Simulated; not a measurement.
(CsPbBr3)3/(CsSnBr3)7 cubic perovskite (001) superlattice on CsSnBr3 (CsPbBr3 and CsSnBr3 held in this type, which need not be the stable form; untilted and non-polar, as the cell's symmetry holds it, where a distortion can lie lower)

A (001) superlattice of 3 unit cells of CsPbBr3 and 7 of CsSnBr3 (both in the cubic perovskite type), in-plane lattice that of CsSnBr3; the cell holds Cs10Br30Pb3Sn7 (CsPbBr3 and CsSnBr3 held in this type, which need not be the stable form; untilted and non-polar, as the cell's symmetry holds it, where a distortion can lie lower).

All values below come from PBE (plane waves to 420 eV, PAW). Scalar-relativistic, without spin–orbit coupling; with elements this heavy it can move edges by tenths of an eV. Its k-point mesh 5×5×1, Fermi–Dirac width 0.01 eV.

```
Property                                                                                   Result
--------------------------------------------------------------------------  ---------------------
period                                                                                    59.37 Å
in-plane lattice vector                                                                   5.890 Å
strain of bulk CsPbBr3 held on this lattice, in plane and along the normal  -1.83 %, then +0.56 %
PBE gap of the superlattice over the mesh and listed points off it                        0.76 eV
```

```
CELL_PARAMETERS angstrom
      5.89000     0.00000     0.00000
      0.00000     5.89000     0.00000
      0.00000     0.00000    59.37040
ATOMIC_POSITIONS crystal
  Cs 0.00000 0.00000 0.00054
  Br 0.50000 0.50000 0.00065
  Pb 0.50000 0.50000 0.05164
  Br 0.50000 0.00000 0.05155
  Br 0.00000 0.50000 0.05155
  Cs 0.00000 0.00000 0.10242
  Br 0.50000 0.50000 0.10246
  Pb 0.50000 0.50000 0.15330
  Br 0.50000 0.00000 0.15330
  Br 0.00000 0.50000 0.15330
  Cs 0.00000 0.00000 0.20418
  Br 0.50000 0.50000 0.20415
  Pb 0.50000 0.50000 0.25497
  Br 0.50000 0.00000 0.25506
  Br 0.00000 0.50000 0.25506
  Cs 0.00000 0.00000 0.30606
  Br 0.50000 0.50000 0.30595
  Sn 0.50000 0.50000 0.35552
  Br 0.50000 0.00000 0.35555
  Br 0.00000 0.50000 0.35555
  Cs 0.00000 0.00000 0.40522
  Br 0.50000 0.50000 0.40519
  Sn 0.50000 0.50000 0.45483
  Br 0.50000 0.00000 0.45485
  Br 0.00000 0.50000 0.45485
  Cs 0.00000 0.00000 0.50446
  Br 0.50000 0.50000 0.50445
  Sn 0.50000 0.50000 0.55407
  Br 0.50000 0.00000 0.55408
  Br 0.00000 0.50000 0.55408
  Cs 0.00000 0.00000 0.60369
  Br 0.50000 0.50000 0.60369
  Sn 0.50000 0.50000 0.65330
  Br 0.50000 0.00000 0.65330
  Br 0.00000 0.50000 0.65330
  Cs 0.00000 0.00000 0.70291
  Br 0.50000 0.50000 0.70292
  Sn 0.50000 0.50000 0.75253
  Br 0.50000 0.00000 0.75252
  Br 0.00000 0.50000 0.75252
  Cs 0.00000 0.00000 0.80214
  Br 0.50000 0.50000 0.80215
  Sn 0.50000 0.50000 0.85178
  Br 0.50000 0.00000 0.85176
  Br 0.00000 0.50000 0.85176
  Cs 0.00000 0.00000 0.90138
  Br 0.50000 0.50000 0.90141
  Sn 0.50000 0.50000 0.95108
  Br 0.50000 0.00000 0.95106
  Br 0.00000 0.50000 0.95106
```
